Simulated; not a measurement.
A thermal frame of LiF (rock salt), cell Li32F32, with the crystal as the starting point [in the run: it stayed crystalline; mean temperature 881 K (target 840 K); density 2.42 g/cm³, volume +9 % from the start crystal's], from MD with r2SCAN at 840 K. Method: r2SCAN (plane waves, PAW).

```
Item                                              Result
-----------------  -------------------------------------
plane-wave cutoff                                 500 eV
k-points                                          Γ only
Fermi-Dirac width                               0.072 eV
spin               not polarised; no spin-orbit coupling
```

A check of the k-sampling: on the last frame of the same run a denser mesh moved the r2SCAN forces by 0.003 eV/Å rms, the static pressure by -0.09 GPa and the free energy by -1 meV/atom.

```xyz
64
Lattice="8.2844 0.0000 0.0000 0.0000 8.2844 0.0000 0.0000 0.0000 8.2844" Properties=species:S:1:pos:R:3:forces:R:3 pbc="T T T"
Li   -0.2631    0.0633    0.4763   0.218  -0.267   0.381
Li   -0.0582    2.0571    2.5392  -0.118   0.092  -0.575
Li    2.2048    0.1077    2.4769  -1.185  -0.393  -0.153
Li    1.9271    1.8840    0.4770  -0.443   0.070  -0.379
F     1.7001   -0.2865    0.2994   0.980   2.013   0.381
F     1.9788    2.3462    2.1975   0.363  -1.528   1.229
F    -0.3105    0.1508    2.4925   0.245  -0.285   0.425
F    -0.2902    1.9149    0.6284   0.294   0.597  -1.113
Li    0.1555   -0.1695    4.4479  -0.709   0.046  -0.545
Li   -0.2002    1.7574    6.3563   1.364   0.320  -0.146
Li    1.7890   -0.0416    6.3931   0.581   0.297   0.680
Li    1.9927    2.2238    4.2015  -0.354   0.307   0.341
F     1.9649    0.3030    4.3524   0.568  -0.872   0.225
F     1.9976    1.9959    6.9568  -0.780   0.032  -1.061
F    -0.1372   -0.0906    6.4374   0.462  -0.014  -0.250
F     0.0700    2.0507    4.4019  -0.834  -0.112   0.407
Li   -0.1569    4.0306    0.1537   0.165  -0.086   0.705
Li   -0.1575    5.9269    2.3453   0.444   0.592   0.088
Li    2.0918    4.1105    2.2065  -0.547   0.910   0.447
Li    2.2330    6.4378    0.3428  -0.733  -1.650  -0.068
F     1.8934    4.2275    0.3140   0.165   0.543   1.127
F     1.9428    6.1414    2.6586   0.888   0.637  -1.005
F    -0.0351    4.0446    2.1413  -0.771   0.461   0.725
F    -0.1053    6.3422    0.4807  -0.676  -0.824  -0.604
Li   -0.1494    4.2963    4.3793   0.753  -0.387   0.355
Li    0.0554    6.0742    6.7518  -0.070   0.402  -0.213
Li    2.0044    3.9876    6.9848   0.012   0.098  -2.019
Li    2.1150    6.2156    4.5773  -0.073  -0.989  -0.321
F     1.7336    4.0492    4.4218   0.954   0.016   0.044
F     2.1560    6.0437    6.6798  -0.704   0.767  -0.276
F    -0.3001    4.2350    6.4675   1.269   0.306   1.276
F     0.0807    6.1109    4.3566  -0.535   0.904   0.438
Li    4.0763   -0.1712    0.3091   0.308   0.430  -0.466
Li    4.0565    2.3608    2.3992  -0.024   0.050  -0.489
Li    6.0152    0.3371    2.8031   0.894  -0.373  -1.693
Li    6.0308    2.3856    0.1717   0.509  -0.382   0.686
F     6.1593   -0.1267    0.2733  -0.940   1.168  -0.192
F     6.0304    2.2449    2.4016  -0.547  -0.625   0.805
F     3.9633   -0.0340    2.1925   0.319   0.523   0.429
F     3.7436    2.2663    0.3933   1.706  -0.388   0.009
Li    4.0752    0.0728    4.3687  -0.246  -0.131   0.888
Li    3.8264    2.2849    6.8238  -0.377  -0.251  -0.440
Li    5.9107    0.2387    6.7169   0.351  -0.743  -0.535
Li    6.1465    2.1132    4.4998   0.328   0.213   0.192
F     5.9814    0.1487    4.4810  -0.245   0.263   0.758
F     6.4896    2.1950    6.5945  -2.263  -0.333   0.224
F     3.9374   -0.0443    6.5509   0.251   0.512   0.512
F     3.9605    2.1113    4.4851   0.461   0.093  -0.421
Li    4.0388    4.4139    0.3525   0.082  -0.971   0.243
Li    4.2076    6.4818    2.2668   0.022  -1.321   0.532
Li    6.2179    4.0674    2.2975  -0.024   0.414   0.532
Li    6.2376    6.4278    0.2626   0.248  -0.750   0.128
F     5.9507    4.1802    0.6087   0.575  -0.085  -1.878
F     5.9936    6.2622    2.5712   0.530  -0.033  -0.196
F     4.0961    4.2611    2.3668  -0.379  -0.226   0.504
F     4.3783    6.1326    0.2266  -1.389   1.204   0.641
Li    4.2106    3.9966    4.4197  -0.397   0.763   0.256
Li    4.1594    6.1527    6.6639  -0.205   0.150  -0.909
Li    6.2435    4.3542    6.3786  -0.419   0.108   0.572
Li    5.9933    6.3162    4.4344   0.322   0.006   0.371
F     6.2993    4.1619    4.6831  -1.146  -0.383  -1.720
F     6.0406    6.3491    6.4680   0.497  -0.478   0.329
F     3.9000    4.1760    6.4961   0.778  -0.598   0.339
F     4.1673    6.2743    4.6288  -0.772   0.172  -0.552
```

```
Quantity                                                                                   Result
---------------------------------------------------------------------------  --------------------
free energy on this k-sampling (the code's own zero, not an all-electron total)           -32577.9 eV
static pressure (no kinetic part)                                                       -1.50 GPa
rms force component                                                                    0.688 eV/Å
largest force                                                                2.30 eV/Å on atom 46
Kohn-Sham gap at the supercell's Γ point                                                  7.88 eV
```

Static stress tensor (GPa, compression positive):
```
-1.82  -0.24  -0.40
-0.24  -1.22  -0.07
-0.40  -0.07  -1.47
```
